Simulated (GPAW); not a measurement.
What a tighter setting buys: kpts, ScCuO2 (P6_3/mmc, 8 atoms in the cell)

Cell: a = 3.2189 Å, b = 3.2189 Å, c = 11.4040 Å, α = 90.00°, β = 90.00°, γ = 120.00°.

Method of the run: PBEsol, LCAO dzp, GPAW PAW datasets PBEsol (made by gpaw-setup) (GPAW).

Base settings: mode = lcao; h = 0.18 Å; basis = dzp; xc = PBEsol; kpts = 7 7 1; mesh shift (steps) = 0 0 0; occupations.name = methfessel-paxton; occupations.width = 0.272 eV; occupations.order = 0; convergence.density = 1e-05 e/electron.

Misses are taken against the tightest run, 5 5 2, which need not be fully converged itself. The energy is the free energy per atom.

Core times come from one kind of shared machine and are given to one figure; runs under 30 s give none.

The starting cell comes from a database of published, mostly measured structures (it also holds non-ambient and calculated ones), without a prior relaxation at this level. Values carry the incompleteness of an atom-centred basis.

The runs (kpts): 1 1 1 | 2 2 1 | 3 3 1 | 4 4 1 | 7 7 1 | 5 5 2.

Task: Which is the coarsest setting among those run that, with all tighter ones, holds the energy within 20 meV/atom of the reference, and what does it save?

Result: 3 3 1, off by 4.3 meV/atom; it needs about 0.4 of the reference's time.

Task: What does the step from 1 1 1 to 7 7 1 buy?

Result: It takes the miss in the energy from 99 to 2.5 meV/atom, for roughly 5 times the time.

| kpts | energy less reference (meV/atom) | largest difference in the force on any atom (eV/Å) | core time / reference (rough) |
|---|---|---|---|
| 1 1 1 | -99.38 | 3.982 | 0.2 |
| 2 2 1 | 119.95 | 0.049 | 0.3 |
| 3 3 1 | 4.30 | 0.011 | 0.4 |
| 4 4 1 | 5.68 | 0.002 | 0.4 |
| 7 7 1 | 2.54 | 0.001 | 0.9 |
| 5 5 2 | 0.00 | 0.000 | 1 |
